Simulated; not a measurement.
Results of PBEsol+SOC (plane waves, PAW) for fluorite HgF2.

Run with plane-wave cutoff 520 eV, 10×10×10 k mesh, Fermi–Dirac smearing 0.01 eV, PAW data made under PBE.

Cell (measured lattice):

```yaml
crystal:
  lattice:
    - [0.00000, 2.77000, 2.77000]
    - [2.77000, 0.00000, 2.77000]
    - [2.77000, 2.77000, 0.00000]
  atoms:
    - { symbol: Hg, position: [0.00000, 0.00000, 0.00000] }
    - { symbol: F, position: [0.25000, 0.25000, 0.25000] }
    - { symbol: F, position: [0.75000, 0.75000, 0.75000] }
```

### Question
Estimate the band gap that the calculation returns.

### Answer

* **band gap**: 0.37 eV (direct)

Note: cell and atoms aren't relaxed at this level (pressure -0.3 GPa).

The computed numbers hold no vibrational or temperature effects.
